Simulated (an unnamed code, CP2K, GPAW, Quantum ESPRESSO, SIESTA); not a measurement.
# Ni₂Sn₄Au (R-3m, 7 atoms in the cell) computed with different codes at matched settings

Self-consistent single point.

```
Ni2Sn4Au
1.0
    2.11965     1.22378     8.87447
   -2.11965     1.22378     8.87447
    0.00000    -2.44756     8.87447
Ni Sn Au
2 4 1
Cartesian
  0.00000   0.00000  10.66539
  0.00000   0.00000  15.95802
  0.00000   0.00000   7.97395
  0.00000   0.00000  18.64946
  0.00000   0.00000   2.95464
  0.00000   0.00000  23.66877
  0.00000   0.00000  13.31170
```

All programs got the same cell, k-point mesh and kind of occupations (in the unnamed code's words: kpoints.mp_grid.grid = 4 4 4; scf.occupations.method = fermi_dirac; scf.occupations.width = 0.0073 Ry); potentials, basis and cutoffs are each program's usual ones.

| code | model | pressure (GPa) | largest force (eV/Å) | k-points | cutoff |
|---|---|---|---|---|---|
| unnamed code | PBEsol, PAW files made with PBE | -1.36 | 0.105 | 13 | default |
| GPAW | PBEsol, GPAW PAW datasets PBEsol (made by gpaw-setup) | -1.43 | 0.083 | 13 | 800 eV |
| Quantum ESPRESSO | PBEsol, GBRV 1.5 ultrasoft (PBESOL) pseudopotentials | -3.13 | 0.115 | 13 | 50 Ry |
| SIESTA | GGA PBEsol, numerical atomic orbitals TZP, PseudoDojo PBEsol standard norm-conserving potentials (rewritten from UPF to PSML) | -1.59 | 0.312 | 44 | grid 300 Ry |
| CP2K | PBEsol, GPW, DZVP-MOLOPT-SR-GTH basis, GTH-PBE potentials (GTH_POTENTIALS) | 4.25 | 0.118 | 36 | grid 600 Ry |

Size of the force on each atom (eV/Å): Sizes of forces hide their directions.

| code | Ni1 | Ni2 | Sn3 | Sn4 | Sn5 | Sn6 | Au7 |
|---|---|---|---|---|---|---|---|
| unnamed code | 0.029 | 0.029 | 0.036 | 0.036 | 0.105 | 0.105 | 0.000 |
| GPAW | 0.083 | 0.083 | 0.027 | 0.027 | 0.082 | 0.082 | 0.000 |
| Quantum ESPRESSO | 0.025 | 0.025 | 0.037 | 0.037 | 0.115 | 0.115 | 0.000 |
| SIESTA | 0.030 | 0.030 | 0.027 | 0.027 | 0.312 | 0.312 | 0.000 |
| CP2K | 0.042 | 0.042 | 0.000 | 0.000 | 0.118 | 0.118 | 0.000 |

The spread over the programs that give each value: pressure within 7.38 GPa; largest force within 0.229 eV/Å.

The starting cell comes from a database of computed structures (which also holds hypothetical and non-ambient phases and stackings), without a prior relaxation at this level. On the unnamed code's run: Spin-orbit coupling is off. Spin polarisation is off. Without a gap this mesh is coarse (it stands for a supercell whose shortest vector is 17 Å).

Question: Why do the programs differ, and what cannot be compared?

Answer: Differences of this kind can come from the potentials, where these differ, and from what each basis and cutoff leave unconverged. The valence holds different numbers of electrons (unnamed code 111, GPAW 99, Quantum ESPRESSO 103, SIESTA 111, CP2K 63). The zero of total energies and Fermi levels follows the potentials and each program's conventions, so they are not compared here. SIESTA and CP2K use small atom-centred bases, whose incompleteness enters pressures, forces and empty levels differently from a plane-wave cutoff. The unnamed code's pressure is given at a fixed set of plane waves, as the other plane-wave codes print theirs. The unnamed code's smearing width was typed in Ry to four decimals, so it matches the others to a few per cent. The programs reduce the same mesh by symmetry to different extents, which changes the work and not the result. In the pressure, Quantum ESPRESSO (by 1.70) and CP2K (by 5.68) lie more than 1 GPa from the median of the plane-wave programs. In the force vectors, SIESTA (by 0.206) lies more than 0.08 eV/Å from the median of the plane-wave programs.

The shared mesh is coarse (it stands for a supercell whose shortest vector is 17 Å), so the values are not converged in it.

Left out of this page: ABINIT (stopped by limits of time or memory); FLEUR (not drawn, or without a comparable value).

Keys are those of the unnamed code.
